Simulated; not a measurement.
# How the bulk modulus of CaO (Fm-3m, No. 225; start mp-1079707) moves with the method

No measured value is used here.

```
level (code)     value (GPa)  cell (Å³/atom)
---------------  -----------  --------------
LDA             129           13.04
PBE      (withheld)           14.09
PBEsol          116           13.54
r²SCAN          117           13.78
```

### Question
What belongs in the gaps?

### Answer

- PBE, value (GPa): 105

LDA, PBE, PBEsol, r²SCAN: the bulk modulus is −V dP/dV from two relaxed cells at ±2 % in volume. At every level the relaxed cell is rock salt, the ordinary phase of CaO. Each level is taken at its own relaxed cell. Cutoffs differ between the levels. The program's density-functional and Hartree–Fock values are scalar-relativistic unless marked +SOC, with PAW data made under PBE.

The start, mp-1079707, is a Materials Project structure far less dense than rock salt, to which it collapsed on relaxation.
